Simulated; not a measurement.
Cell and atoms of amorphous Si24O48Ni: The frame is taken from the quench, at a set temperature of 300 K (mean kinetic temperature of the stretch 345 K), run with the CHGNet potential and a short-range wall. O atoms were pushed apart under 1.9 Å during the dynamics, to hinder bonds among them. The volume is set by the preparation, not predicted. It is a model cell: composition and starting density were chosen by hand, and all elements were melted together. The stretch lasted under a few ps.

```xyz
73
Lattice="10.3143 0.0000 0.0000 0.0000 10.3143 0.0000 0.0000 0.0000 10.3143" Properties=species:S:1:pos:R:3 pbc="T T T"
Si     9.0332     8.2388     2.6005
Si     8.4355     4.6785     7.6556
Si     4.8564     7.2785     5.3245
Si     6.8128     8.5384     0.5728
Si     5.5918     3.1019     0.8408
Si     0.2961     5.6224     2.9855
Si     7.7397     1.2777     5.1545
Si     2.6175     0.8417     4.7374
Si     2.8414     3.3432     9.7560
Si     6.1864     3.4522     6.1208
Si     5.1996     2.0914     3.7029
Si     6.5440     5.5955     9.9991
Si     4.1226     7.8152     2.1530
Si     0.0910     2.6585     3.9398
Si     9.2370     2.1322     8.7396
Si    10.0382     7.3579     7.2493
Si     2.5150     7.9329     7.4924
Si     4.0577     1.8649     7.4135
Si     3.5899     6.1863     9.7963
Si     1.5448     8.5546     3.2083
Si     7.7456     8.6316     5.3519
Si     0.6550     9.8901     8.5132
Si     6.4506     0.8289     9.2133
Si     0.2227     3.1961     0.9913
O      2.8439     2.4293     8.3402
O      8.9250     7.8556     6.2196
O      4.3503     7.6073     3.7859
O      9.2500     6.5776     2.8064
O      3.7894     1.2596     3.7077
O      2.1191     9.5227     7.8588
O      7.0437     6.9983     0.2272
O      9.3386     3.3227     7.6890
O      0.1360     1.0972     8.3378
O      2.7870     8.7327     2.1480
O      3.3454     1.1045     6.2119
O      1.6243     2.7751     0.2902
O      0.5977     4.8033     1.5517
O      1.9656     9.6241     4.4175
O      9.2790     2.8262    10.3007
O      7.0975     2.0972     6.3536
O      0.2397     4.3142     4.0490
O      3.8654     6.4973     1.0566
O      1.3201     6.8996     3.4206
O      4.8840     3.2731     7.3177
O      5.1955     0.9570     8.2352
O      4.9221     5.7047     5.5422
O      5.4754     8.5602     1.5069
O      1.3025     7.1414     6.8351
O      0.1097     9.0909     2.7039
O      3.0219     7.4946     9.0234
O      7.5680     4.7952     9.0157
O      6.5583     9.5461     9.6161
O      6.5926     1.1977     3.9538
O      7.2981     4.6301     6.4851
O      0.0392     2.2485     2.3039
O      6.4977     4.4817     0.9264
O      3.7374     8.0156     6.4155
O      5.1488     5.8599     9.2148
O      4.2000     3.4283     0.1325
O      6.2300     8.1796     5.6739
O      9.9959     8.5823     8.4240
O      2.5081     4.9981     9.5116
O      6.3258     1.8616     0.1373
O      7.9887     1.1824     8.6148
O      9.0628     2.0513     4.6279
O      8.0102     8.5078     3.8019
O      9.5366     5.8508     7.6499
O      5.3007     3.3395     4.7606
O      8.1137    10.1585     5.8111
O      8.2691     8.7879     1.2257
O      1.4140     1.9902     4.5656
O      5.1827     2.6669     2.2728
Ni     4.5918     5.3288     7.3512
```

Calculation: PBE, scalar-relativistic without spin-orbit coupling (plane waves to 420 eV, PAW). Sampling: the zone centre alone; Fermi-Dirac width 0.01 eV; collinear spin, started from moments on atoms; no Hubbard U, moments started parallel, and no other order was tried (at the end a net moment of 0.0 μB, with unpaired spins of both signs, a broken-symmetry state; no other order was tried).

What static pressure (without the ions' kinetic part) does the frame have on this sampling and cutoff?

0.5 kbar

List the forces that the calculation returns.


```csv
atom,Fx,Fy,Fz
Si1,-0.53,-0.95,-0.91
Si2,0.16,0.24,0.26
Si3,-0.81,0.89,0.78
Si4,-0.58,0.75,-0.14
Si5,1.35,0.87,-0.53
Si6,-0.23,0.15,-0.57
Si7,0.23,-0.78,-1.19
Si8,-1.28,0.09,0.14
Si9,-3.23,0.79,-3.43
Si10,-0.97,0.83,1.65
Si11,0.78,-1.26,1.75
Si12,1.49,-1.78,0.70
Si13,1.34,-0.62,-0.53
Si14,-0.02,0.03,-1.48
Si15,1.27,-0.45,1.77
Si16,-0.91,-0.06,1.01
Si17,2.85,1.87,0.68
Si18,-0.15,-0.19,2.29
Si19,-0.39,0.36,0.07
Si20,0.96,-0.23,0.36
Si21,0.72,-0.14,1.86
Si22,0.96,0.17,2.67
Si23,2.10,-0.60,-0.15
Si24,0.48,0.87,0.80
O25,-0.20,0.49,1.77
O26,-0.66,-0.20,-1.47
O27,0.35,-0.27,-1.14
O28,0.25,0.03,-0.65
O29,0.60,-0.38,0.04
O30,-0.72,-0.28,-0.98
O31,0.14,-1.18,-0.96
O32,-0.23,0.75,-0.67
O33,0.20,0.36,-0.56
O34,-0.56,0.00,-0.58
O35,-0.22,-0.67,-1.21
O36,-0.36,-0.53,0.24
O37,-1.05,-0.56,-0.07
O38,0.52,0.95,0.66
O39,1.07,-0.09,-0.74
O40,-1.30,1.32,0.30
O41,-0.45,0.90,-0.04
O42,0.08,1.19,1.75
O43,0.61,-0.49,0.19
O44,2.37,1.21,-2.09
O45,-1.24,-0.13,-1.05
O46,-0.21,0.39,0.11
O47,-0.95,0.08,0.81
O48,-1.64,-0.45,-0.38
O49,-0.65,-0.11,-0.37
O50,-0.12,-0.21,-0.78
O51,-0.33,0.65,0.20
O52,0.01,0.15,0.66
O53,-0.39,-0.06,0.12
O54,-0.32,-0.28,-0.90
O55,-0.28,0.62,1.29
O56,-1.03,0.08,-0.62
O57,0.67,-0.73,-0.55
O58,-1.64,-0.31,-0.51
O59,2.36,-0.19,0.84
O60,-0.22,-0.43,-0.16
O61,-0.29,-1.32,-1.11
O62,0.52,-1.11,-0.08
O63,-0.01,-0.26,0.04
O64,-3.02,-0.95,0.57
O65,0.36,0.33,-0.20
O66,-0.27,0.35,-0.86
O67,0.19,0.81,-0.05
O68,0.41,-0.48,-0.20
O69,-0.48,0.24,-0.55
O70,0.98,0.41,1.58
O71,0.94,-1.09,0.66
O72,0.00,0.49,-0.19
Ni73,0.63,0.11,0.00
```
(forces in eV/Å)
